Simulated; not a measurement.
Start from HfN in the rock salt structure (space group Fm-3m, No. 225; a = 4.548 Å; relaxed with 0.1 eV smearing). Axes: x, y, z lie along the cube axes.

Level of theory: plane-wave PAW DFT at the PBE level (unnamed code 420 eV), scalar-relativistic without spin-orbit coupling.

Perturbation: tensile biaxial strain of 2.00 % in the plane normal to [001], as in epitaxy on a mismatched substrate; the out-of-plane cell vector and the atoms relax.

Problem. Estimate the effect on the ratio −ε⊥/ε∥.

Solution. The ratio −ε⊥/ε∥ is 0.37.

Stability against distortions was not tested. The final runs are not spin-polarised. An odd electron count without spin: HfN.
